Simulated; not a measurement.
The parent structure is BP in the zinc blende structure (space group F-43m, No. 216; a = 4.548 Å). Axes: x, y, z lie along the cube axes.

(Cell as relaxed with PBE.)

Levels (PAW, earlier PAW set): PBE (420 eV, no spin-orbit coupling); r2SCAN (500 eV, no spin-orbit coupling).

Each level relaxes its own structure.

```
base                      PBE    r2SCAN
-------------------  --------  --------
volume per atom      11.76 Å³  11.67 Å³
lattice parameter a   4.548 Å   4.536 Å
band gap              1.25 eV   1.41 eV
```

The change: uniaxial stress, 0.5 GPa compression along z; all other stress components relax to zero.

```tsv
quantity	PBE	r2SCAN
valley order (the lowest conduction-band minima on the path, energy above the VBM, named in the base's zone)	a point along [001], about 1.1 Å⁻¹ from Γ 1.23 eV; a point along [100], about 1.1 Å⁻¹ from Γ 1.26 eV	…
energy relative to the base (free energy F)	0.0 meV/atom	…
strain response (xx, yy, zz)	(+0.03, +0.03, −0.16) %	…
```

Task: Given the PBE results, estimate those of r2SCAN.

Result: 
- valley order (the lowest conduction-band minima on the path, energy above the VBM, named in the base's zone), r2SCAN: a point along [001], about 1.1 Å⁻¹ from Γ 1.39 eV; a point along [100], about 1.1 Å⁻¹ from Γ 1.42 eV
- energy relative to the base (free energy F), r2SCAN: 0.0 meV/atom
- strain response (xx, yy, zz), r2SCAN: (+0.02, +0.02, −0.15) %

Both order the valleys alike; the two agree on the energy relative to the base. Neither level is exact; r2SCAN is the comparison here, not a measurement.

Gaps are read on the SCF mesh and a high-symmetry path. Stability under load was not tested beyond the relaxation.
